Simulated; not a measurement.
**TaCo3 in the Cu3Au type structure (space group Pm-3m, No. 221; non-magnetic)**

```xyz
4
Lattice="3.5892 0.0000 0.0000 0.0000 3.5892 0.0000 0.0000 0.0000 3.5892" Properties=species:S:1:pos:R:3 pbc="T T T"
Ta     0.0000     0.0000     0.0000
Co     0.0000     1.7946     1.7946
Co     1.7946     0.0000     1.7946
Co     1.7946     1.7946     0.0000
```

The values are results of PBEsol (plane waves to 420 eV, PAW, without spin-orbit coupling), not measurements. Settings: 13×13×13 k-points, 0.05 eV Fermi–Dirac smearing.

```json
{
  "volume_per_atom": "11.56 Å³",
  "density": "12.85 g/cm³",
  "band_gap": "zero",
  "total_energy": "-6271.647 eV/atom (σ→0; compares only within this code and set-up)"
}
```

Whether these cells are dynamically stable was not tested. Starting moments died away, wholly or in part, for the base; another magnetic solution may exist. All final runs are without spin polarisation.

The program is a code for electronic structure.
